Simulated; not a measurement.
Consider VN in the rock salt structure (space group Fm-3m, No. 225; a = 4.118 Å; relaxed with 0.1 eV smearing). Axes: x, y, z lie along the cube axes.

Computed with PBE, no spin-orbit coupling, earlier PAW set.

For the base:

```
Quantity                        Result
-----------------------------  -------
Shortest interatomic distance  2.059 Å
Band gap                          zero
```

One thing is altered: tensor shear ε_yz = +3.35 % (engineering shear γ = 0.0670), atoms relaxed at fixed cell.

Task: What does the calculation give for the stress, energy relative to the base, shortest interatomic distance and band gap after the change?

Result: The stress (xx, yy, zz, yz, xz, xy; compression positive) amounts to (-0.8, 0.9, 0.9, -7.8, 0.0, 0.0) GPa; the energy goes up by 15 meV/atom; the shortest interatomic distance remains 2.059 Å; the band gap stays zero.

The cells carry an imposed strain or load. Stability against distortions was not tested. Seeded moments were not kept for the base. The final runs are not spin-polarised.
